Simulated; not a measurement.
The reference is GaN in the wurtzite structure (space group P6_3mc, No. 186).

```
CELL_PARAMETERS angstrom
      3.18330     0.00000     0.00000
     -1.59165     2.75682     0.00000
      0.00000     0.00000     5.18388
ATOMIC_POSITIONS crystal
  Ga 0.66667 0.33333 0.00099
  Ga 0.33333 0.66667 0.50099
  N  0.66667 0.33333 0.62421
  N  0.33333 0.66667 0.12421
```

Cartesian axes are those of the cell as printed.

Method: r2SCAN, scalar-relativistic without spin-orbit coupling, earlier PAW set.

Strains are applied to the cell and any free atomic positions relax; under biaxial strain the out-of-plane vector relaxes too.

One change was made to it. Results:

The pressure (mean of the normal stresses, compression positive) goes from zero to -2.40 GPa; the band gap decreases by 0.10 eV to 2.25 eV; the hole mass (principal values) comes out as 0.18, 2.1, 2.1 mₑ (at Γ).

Question: Name the change that was made.
(A) uniaxial strain ε_xx = +1.26 %
(B) uniaxial strain ε_yy = +5.01 %
(C) tensor shear ε_yz = −0.95 %
(D) biaxial strain +3.84 %, plane normal [001], relaxed out of plane

Answer: A, uniaxial strain ε_xx = +1.26 %. For comparison, the band gap in the other runs: uniaxial strain ε_yy = +5.01 % gives 1.91 eV; tensor shear ε_yz = −0.95 % gives 2.31 eV; biaxial strain +3.84 %, plane normal [001], relaxed out of plane gives 1.84 eV.

Effective masses come from finite differences of ±0.01 Å⁻¹. Whether these cells are dynamically stable was not tested.
